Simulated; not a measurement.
Cost and result by functional for the surface energy of the (211) surface of diamond in its 1x1 cell, relaxed from an ideal cut (the real face may reconstruct), outermost plane spacing 0.73 Å in the ideal cut, in the program (plane waves, PAW). Single points on the PBE structure, on one kind of machine; costs are rough ratios of the slab run's core time (references not counted) to the cheapest single point. r2SCAN's cost holds its higher cutoff (500 against 420 eV). Differences are taken against r2SCAN for comparison alone: no measured value is at hand, so the table doesn't rank accuracy.

Slab: 32 atoms, 10.9 Å thick at the start; k 10x4x1, smearing 0.025 eV, dipole-corrected; all atoms relaxed; symmetry of the start imposed; no spin (no spin-polarised run to compare, though such a face may carry moments), no spin-orbit, no U. The slab shows no gap on its mesh. These notes are the PBE run's.

```csv
functional,relative cost,surface energy (J/m²),less r2SCAN (J/m²)
LDA,1,6.62,0.19
PBEsol,1,6.37,-0.06
RPBE,1,5.71,-0.72
r2SCAN,2,6.43,0.00
PBE (the relaxed run's value),–,5.98,-0.44
```

The values span 0.91 J/m², while the single points' costs differ by a factor of roughly 2. Differences are of unrounded values.

The program is a code for electronic structure.
